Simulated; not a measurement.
# KF: energy against volume

KF (rock salt, Fm-3m, 18.681 Å³/atom at rest, cube axes along x, y and z) under an equal strain ε along all three axes. PBEsol in a plane-wave DFT program (PAW, default set), 420 eV, 11×11×11 Γ-centred mesh, Fermi-Dirac smearing 0.05 eV; ions are relaxed within the symmetry of each cell.

Here V stands for volume and E for E less E0.

| volume (Å³/atom) | E less E0 (meV/atom) | pressure (GPa) |
|---|---|---|
| 17.582 | 7.52 | 2.33 |
| 17.853 | 4.15 | 1.67 |
| 18.126 | 1.77 | 1.07 |
| 18.402 | 0.42 | 0.51 |
| 18.681 | 0.00 | -0.01 |
| 18.963 | 0.48 | -0.49 |
| 19.247 | 1.71 | -0.93 |
| 19.534 | 3.76 | -1.33 |
| 19.824 | 6.46 | -1.70 |
| 20.413 | ? | ? |

Taking the third-order Birch-Murnaghan form, a cubic in V^(-2/3) for E over the 9 complete rows: With u = V^(-2/3) - 0.142, the rows have u = 0.005895, 0.004395, 0.002921, 0.001469, 0.000036, -0.001375, -0.002762, -0.004129, -0.005477. Least squares gives E = 0.012 - 34.0·u + 215380·u² + 1156168·u³. Residuals (row less fit): -0.013, 0.029, -0.009, -0.011, -0.011, 0.017, -0.015, 0.017, -0.009; standard error 0.021 (degrees of freedom: 5). Its minimum lies at u = 0.000079, so V0 = (0.142079)^(-3/2) = 18.67. There d²E/du² = 431300 and d³E/du³ = 6937000, so B0 = (4/9) × 18.67^(-7/3) × 431300 × 0.160218 = 33.2 GPa (the last factor turns the table's units into GPa).

Task: Estimate the missing E (V = 20.413); what did the run itself give?

Result: u = -0.008116, so E = 0.012 - 34.0 × (-0.008116) + 215380 × (-0.008116)² + 1156168 × (-0.008116)³ = 13.857 meV/atom. The calculation gives 14.02 meV/atom, 0.163 meV/atom above the prediction (1.2 % of the range of E in the table, this row included). The row lies outside the fitted rows, so this is an extrapolation. From the scatter of the fitted rows alone, a prediction at this place has a standard error of 0.085 meV/atom, so the miss is 1.9 times that.

Other structures, which can take over under pressure, weren't tried. Rows are the converged runs of the series near zero and its far end; series whose fitted rows scatter by over a few per cent of the range, as at a crossing or softening among them, aren't shown in this form.
